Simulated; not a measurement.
A self-consistent single point of a (110) slab of Ta (cut from a parent of space group no. 229; 4 atoms in the cell) with the unnamed code.

Method: PBE, PAW files (plane waves; the unnamed code).

```
CELL_PARAMETERS angstrom
      2.87217     0.00000     0.00000
     -3.82956     2.70791     0.00000
      0.00000     0.00000    21.03530
ATOMIC_POSITIONS crystal
  Ta 0.00000 0.00000 0.33277
  Ta 0.00000 0.50000 0.44426
  Ta 0.00000 0.00000 0.55574
  Ta 0.00000 0.50000 0.66723
```

Reference input (self-consistent single point, DFT, PBE, plane waves, PAW files): basis.ecutwfc = 420 eV; kpoints.mp_grid.grid = 13 13 1; hamiltonian.xc = pbe; hamiltonian.pseudopotentials = {kind: paw} (the program's default PAW files); scf.occupations.method = gaussian; scf.occupations.width = 0.1 eV. This run's input differs from it in these lines:

Unnamed-code input:
```diff
@@ -11,3 +11,3 @@
 basis:
-  ecutwfc: 420.0 eV
+  ecutwfc: 250.0 eV
 kpoints:
```

The program printed (abridged):

```
SCF iter   1: F=—  HF=-39732.261057 eV  |F-HF|=—  |Δ(HF+E_count)|=         —  Δρ=4.47e-2  dr2=4.32e1  ethr=3.10e-3  ⟨swp⟩=7.7  Hψ=7552  notcnv=0
all-band conjugate gradients solve this SCF's bands
preconditioner: auto → LDOS
SCF iter   2: F=—  HF=-39730.115485 eV  |F-HF|=—  |Δ(HF+E_count)|=    2.15e0  Δρ=2.69e-2  dr2=1.50e1  ethr=3.10e-3  ⟨swp⟩=4.0  Hψ=3915  notcnv=0  defer=39
   [... lines left out ...]
SCF iter   6: F=—  HF=-39729.434573 eV  |F-HF|=—  |Δ(HF+E_count)|=   5.30e-5  Δρ=1.56e-4  dr2=1.65e-4  ethr=7.85e-6  ⟨swp⟩=1.2  Hψ=1576  notcnv=0  defer=31
SCF iter   7: F=—  HF=-39729.434584 eV  |F-HF|=—  |Δ(HF+E_count)|=   1.08e-5  Δρ=3.95e-5  dr2=4.45e-6  ethr=3.16e-7  ⟨swp⟩=2.2  Hψ=2060  notcnv=0  defer=31
SCF iter   8: F=—  HF=-39729.434608 eV  |F-HF|=—  |Δ(HF+E_count)|=   2.41e-5  Δρ=9.85e-6  dr2=2.66e-7  ethr=8.56e-9  ⟨swp⟩=2.7  Hψ=2705  notcnv=0  defer=31
SCF iter   9: F=-39729.434608 eV  HF=-39729.434608 eV  |F-HF|=1.51e-8  |Δ(HF+E_count)|=   3.02e-7  Δρ=2.03e-6  dr2=3.50e-8  ethr=1.92e-10  ⟨swp⟩=11.5  Hψ=7992  notcnv=0
SCF 1 converged in 9 iterations: F = -39729.434608 eV  dr2 = 3.50e-8
Free energy (F): -39729.434608 eV
Internal energy: -39729.410199 eV  (E = F + TS)
E sigma→0 (E₀):  -39729.422403 eV
Entropy (-TS):   -0.024409 eV (-6.102 meV/atom)
Fermi energy:    5.664349 eV
--- Forces (eV/Å), atoms counted from 1 ---
  atom   1  Ta     0.00000000    -0.00000000     0.52036572
  atom   2  Ta     0.00000000    -0.00000000    -0.39449436
  atom   3  Ta     0.00000000     0.00000000     0.39449436
  atom   4  Ta    -0.00000000     0.00000000    -0.52036572
--- Stress (GPa, compression-positive) ---
       -3.914002       0.202770       0.000000
        0.202770      -3.770622      -0.000000
        0.000000      -0.000000      -2.741633
  P = ⅓ Tr σ = -3.4754 GPa (-34.754 kbar)
  The stress holds the Pulay correction. Without it, at fixed plane waves, as pw.x and ABINIT print it: P = -11.8330 GPa
```

The run converged in 9 iterations. Against the reference run the free energy goes up by 294 meV/atom and the largest force hardly changes (0.524 to 0.520 eV/Å).

The starting cell has typed, rounded lattice constants, without a prior relaxation at this level. The slab is cut from that crystal, and its faces are unrelaxed. Its lattice was rescaled by up to half a per cent. Spin-orbit coupling is off. Spin polarisation is off. The cutoff lies below the one recommended for these files.
